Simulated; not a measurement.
## Point defect Co on the B site in zinc-blende BAs

Computed with PBE, PAW (plane waves to 420 eV). The supercell holds 64 host sites (2×2×2 repeats of a cell of 8 atoms), with a 2×2×2 shifted k-point sampling for the final energies. Site at the start: the B site. Charged cells carry a point-charge image correction with potential alignment at far atoms. Dielectric constants: PBE linear response of the host. Host gap at this level: 1.20 eV. These values are not converged in cell size to better than tenths of an eV. PBE underestimates the host's gap, which shifts levels and can delocalise carriers. Spin–orbit coupling is left out, and no Hubbard U is applied to the open shells. Each state is the lowest found from its start.

Charges with a result: +1, 0, −1, −2. Others weren't obtained, and one of them could lie lower, also by skipping a charge.

```tsv
charge	moment (μB)	largest move off a lattice site (Å)	image correction with alignment (eV)	above the lowest spin state (eV)
+1†	1.0	0.15	0.27	0.00
+1†	1.0	0.15	0.27	0.00
0†	not spin-polarised	0.13	0.00	0.00
0	2.0	0.16	0.00	0.09
−1	3.0	0.14	0.04	0.00
−1	3.0	0.14	0.04	0.00
−2†	2.0	0.11	0.46	0.00
−2†	not spin-polarised	0.20	0.46	0.28
```

† Not settled in this cell, so no level is given: charge +1: a level filled in part; charge 0: a level filled in part; charge −2: a level filled in part, carriers not clearly localised, level within 0.1 eV of a band edge or past it.

Starting moments that weren't kept: charge +1 began with 5 μB and ended with 1.0; charge 0 began with 4 μB and ended with 2.0; charge −1 began with 1 μB and ended with 3.0.

Flagged in the runs: a doubtful potential alignment.
